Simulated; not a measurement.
**PbSe under a change: uniaxial strain ε_zz = −2.00 %**

Consider PbSe in the rock salt structure (space group Fm-3m, No. 225; a = 6.218 Å). Axes: x, y, z lie along the cube axes.

The change: uniaxial strain ε_zz = −2.00 %, all other strain components held at zero; the atoms relax in the strained cell.

Computed with PBE (PAW, no SOC). k-mesh 9×9×9 (Γ-centred); smearing 0.05 eV (Fermi–Dirac).

| quantity | base | changed | shift |
|---|---|---|---|
| volume per atom | 30.05 Å³ | 29.45 Å³ | -0.60 Å³ |
| space group | Fm-3m (No. 225) | I4/mmm (No. 139) | – |
| shortest interatomic distance | 310.9 pm | 304.7 pm | -6.2 pm |
| energy relative to the base (free energy F) | 0 meV/atom | +4.7 meV/atom | +4.7 meV/atom |
| pressure (mean of the normal stresses, compression positive) | -0.1 kbar | 10.3 kbar | +10.4 kbar |
| band gap | 0.43 eV | 0.36 eV | -0.07 eV |
| gap character | – | direct at N | – |
| valley order (the lowest conduction-band minima on the path, energy above the VBM, named in the base's zone) | L along ⟨111⟩ 0.43 eV; a point along ⟨110⟩, about 0.6 Å⁻¹ from Γ 1.22 eV | L along [1-11] 0.36 eV; a point along [1-10], about 0.6 Å⁻¹ from Γ 1.18 eV | – |
| stress (xx, yy, zz, yz, xz, xy; compression positive) | – | (0.24, 0.24, 2.62, 0.00, 0.00, 0.00) GPa | – |

With Pb present, leaving out spin-orbit coupling can change the band edges. No phonon test of stability was made. Labels are those of the standard path for the cell's own space group.
